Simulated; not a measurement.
# NbSi2 (P6₄22, No. 181)

Method: PBE (PAW).

Numerical settings: plane-wave cutoff 500 eV, no spin polarisation, scalar-relativistic PAW data made under PBE.

Cell: relaxed at this level.

```json
{
 "equilibrium_volume_per_atom": "14.74 Å³/atom",
 "lattice_constant_a": "4.812 Å",
 "lattice_parameter_c": "6.615 Å"
}
```

Computed values are for the static lattice.

The program is a code for electronic structure.
